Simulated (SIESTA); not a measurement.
Input and output of a self-consistent single point for the (111) slab of WC (cut from a parent of space group no. 187; 8 atoms in the cell) (SIESTA)

Method: GGA PBE, numerical atomic orbitals DZP, PseudoDojo PBE standard norm-conserving potentials (rewritten from UPF to PSML) (SIESTA).

This input was run:

```
# files in the folder: W.psml C.psml (PseudoDojo PBE standard)
SystemName  WC
SystemLabel wc

NumberOfAtoms                8
NumberOfSpecies              2
%block ChemicalSpeciesLabel
  1 74 W
  2 6 C
%endblock ChemicalSpeciesLabel
LatticeConstant              1.0 Ang
%block LatticeVectors
     4.069272000    0.000000000    0.000000000
     0.935520000    3.960276000    0.000000000
     0.000000000    0.000000000   14.540200000
%endblock LatticeVectors
AtomicCoordinatesFormat      Bohr
%block AtomicCoordinatesAndAtomicSpecies
     3.934898713    3.113672843   10.674318281  1
     7.676756593    6.074593088   13.125650984  1
     1.960928282    1.551676316   15.577011164  1
     5.702776704    4.512589077   18.028371344  1
     7.779805447    4.127830049    9.448624453  2
     3.831853720    7.088750294   11.899984633  2
     5.805833248    2.565826038   14.351344813  2
     1.857873832    5.526746283   16.802677516  2
%endblock AtomicCoordinatesAndAtomicSpecies

XC.functional                GGA
XC.authors                   PBE
PAO.BasisSize                DZP
PAO.EnergyShift              0.005 Ry
MeshCutoff                   400 Ry
%block kgrid.MonkhorstPack
    5   0   0  0.0
    0   5   0  0.0
    0   0   1  0.0
%endblock kgrid.MonkhorstPack
OccupationFunction           FD
ElectronicTemperature        50.0 meV

MaxSCFIterations             150
SCF.Mixer.Method             Pulay
SCF.Mixer.Weight             0.25
SCF.Mixer.History            6
SCF.DM.Tolerance             1.0E-04
Diag.ParallelOverK           true
WriteForces                  true
```

Log, with long lists cut:

```
reinit: Reading from file input.fdf

reinit: System Name: WC
reinit: System Label: wc

coor:   Atomic-coordinates input format  =     Cartesian coordinates
coor:                                            (in Bohr units)

siesta: Atomic coordinates (Bohr) and species
siesta:      3.93490   3.11367  10.67432  1        1
siesta:      7.67676   6.07459  13.12565  1        2
siesta:      1.96093   1.55168  15.57701  1        3
siesta:      5.70278   4.51259  18.02837  1        4
siesta:      7.77981   4.12783   9.44862  2        5
siesta:      3.83185   7.08875  11.89998  2        6
siesta:      5.80583   2.56583  14.35134  2        7
siesta:      1.85787   5.52675  16.80268  2        8

siesta: System type = slab

initatomlists: Number of atoms, orbitals, and projectors:      8   128   160

siesta: ******************** Simulation parameters ****************************
redata: Spin configuration                          = none
redata: Time-Reversal Symmetry                      = T
redata: Number of Atomic Species                    =        2
redata: Mesh Cutoff                                 =   400.0000 Ry
redata: Net charge of the system                    =     0.0000 |e|
redata: Min. number of SCF Iter                     =        0
redata: Max. number of SCF Iter                     =      150
redata: SCF convergence failure will abort job
redata: SCF mix quantity                            = Hamiltonian
redata: Mix DM or H after convergence               =   F
redata: Recompute H after scf cycle                 =   F
redata: Mix DM in first SCF step                    =   T
redata: No kicks to SCF
redata: DM Mixing Weight for Kicks                  =     0.5000
redata: Require Harris convergence for SCF          =   F
redata: Harris energy tolerance for SCF             =     0.000100 eV
redata: Require DM convergence for SCF              =   T
   [... lines left out ...]
diag: Parallel distribution                         =     1 x     1
diag: Used triangular part                          = Lower
diag: Absolute tolerance                            =  0.100E-15
diag: Orthogonalization factor                      =  0.100E-05
diag: Memory factor                                 =  1.0000

superc: Internal auxiliary supercell:     5 x     5 x     1  =      25
superc: Number of atoms, orbitals, and projectors:    200   3200   4000

                        Single-point calculation

superc: Internal auxiliary supercell:     5 x     5 x     1  =      25
superc: Number of atoms, orbitals, and projectors:    200   3200   4000

outcell: Unit cell vectors (Ang):
        4.069272    0.000000    0.000000
        0.935520    3.960276    0.000000
        0.000000    0.000000   14.540200

outcell: Cell vector modules (Ang)   :    4.069272    4.069273   14.540200
outcell: Cell angles (23,13,12) (deg):     90.0000     90.0000     76.7089
outcell: Cell volume (Ang**3)        :    234.3217
new_DM -- step:     1
Initializing Density Matrix...

Attempting to read DM from file... Failed...
DM filled with atomic data:

InitMesh: MESH = 48 x 48 x 180 = 414720
InitMesh: Mesh cutoff (required, used) =   400.000   406.007 Ry

stepf: Fermi-Dirac step function
        iscf     Eharris(eV)        E_KS(eV)     FreeEng(eV)     dDmax    Ef(eV) dHmax(eV)
   scf:    1    -8714.655429    -8848.762355    -8848.780934  1.746692 -3.590163 26.847138
   scf:    2    -7283.963186    -8411.264202    -8411.289355  1.381297 -4.110734 98.463008
   scf:    3    -8868.331779    -8897.357251    -8897.403008  1.146561 -4.092263  7.237783
   scf:    4    -8899.054380    -8899.606059    -8899.647555  0.137994 -4.050139  1.781184
   scf:    5    -8899.819258    -8899.867029    -8899.912679  0.062096 -4.079397  1.164324
   scf:    6    -8899.935399    -8899.912388    -8899.957682  0.012784 -4.095766  0.497053
   [... 6 lines left out ...]
   scf:   13    -8899.945301    -8899.945307    -8899.993514  0.000364 -4.173792  0.002083
   scf:   14    -8899.945305    -8899.945306    -8899.993515  0.000073 -4.174246  0.001456
   scf:   15    -8899.945315    -8899.945311    -8899.993515  0.000094 -4.174358  0.001098
   scf:   16    -8899.945321    -8899.945316    -8899.993515  0.000114 -4.174337  0.000300
   scf:   17    -8899.945319    -8899.945318    -8899.993515  0.000039 -4.174477  0.000183
SCF Convergence by DM+H criterion
max |DM_out - DM_in|         :     0.0000392818
max |H_out - H_in|      (eV) :     0.0001831567
SCF cycle converged after 17 iterations

Using DM_out to compute the final energy and forces

siesta: E_KS(eV) =            -8899.9453

siesta: E_KS - E_eggbox =     -8899.9453

siesta: Atomic forces (eV/Ang):
     1   -0.747159    1.524109   -1.308394
     2    0.219250   -0.717789   -0.467369
     3    0.288903   -0.786352    0.285119
     4   -0.213750    0.656333   -2.483742
     5   -0.192606   -1.198590    1.670083
     6    0.687661    0.369393    0.627880
     7   -0.449394    0.446215    0.929797
     8    0.410175   -0.294878    0.747146
   Tot    0.003080   -0.001560    0.000520
   Max    2.483742
   Res    0.916260    sqrt( Sum f_i^2 / 3N )
   Max    2.483742    constrained

Stress tensor Voigt[x,y,z,yz,xz,xy] (kbar):       83.29       62.65       41.30       -3.50       -8.34       16.84
(Free)E + p*V (eV/cell)    -8909.1211
Target enthalpy (eV/cell)    -8899.9935

siesta: Program's energy decomposition (eV):
siesta: Ebs     =     -2011.961157
siesta: Eions   =     16081.297295
siesta: Ena     =      5104.723180
siesta: Ekin    =      2622.938426
siesta: Enl     =      1352.049952
siesta: Eso     =         0.000000
siesta: Edftu   =         0.000000
siesta: DEna    =       120.289015
siesta: DUscf   =         4.915229
siesta: DUext   =         0.000000
siesta: Ex      =     -1883.356454
siesta: Ec      =      -140.207370
siesta: Exc     =     -2023.563824
siesta: Eharris =     -8899.945319
siesta: Etot    =     -8899.945318
siesta: FreeEng =     -8899.993515

siesta: Atomic forces (eV/Ang):
siesta:      1   -0.747159    1.524109   -1.308394
siesta:      2    0.219250   -0.717789   -0.467369
siesta:      3    0.288903   -0.786352    0.285119
siesta:      4   -0.213750    0.656333   -2.483742
siesta:      5   -0.192606   -1.198590    1.670083
siesta:      6    0.687661    0.369393    0.627880
siesta:      7   -0.449394    0.446215    0.929797
siesta:      8    0.410175   -0.294878    0.747146
siesta: ----------------------------------------
siesta:    Tot    0.003080   -0.001560    0.000520

siesta: Stress tensor (static) (eV/Ang**3):
siesta:     0.051983    0.010510   -0.005205
siesta:     0.010510    0.039100   -0.002182
siesta:    -0.005205   -0.002182    0.025776

siesta: Cell volume =        234.321724 Ang**3

siesta: Pressure (static):
siesta:                Solid            Molecule  Units
siesta:          -0.00042425         -0.00030447  Ry/Bohr**3
siesta:          -0.03895301         -0.02795521  eV/Ang**3
siesta:         -62.40960482        -44.78918276  kBar

siesta: Electric dipole (a.u.)  =   -0.000000    0.000000    0.721185
siesta: Electric dipole (Debye) =   -0.000000    0.000000    1.833071
```

The run converged in 17 iterations.

The starting cell comes from a database of computed structures (which also holds hypothetical and non-ambient phases and stackings), without a prior relaxation at this level. The slab is cut from that crystal, and its faces are unrelaxed. Its lattice was rescaled in the plane by a random factor within 2.5 % of one. Spin polarisation is off. Values carry the incompleteness of an atom-centred basis. Forces in this geometry exceed 1 eV/Å.

Cost on one core of a shared machine: roughly 70 s.
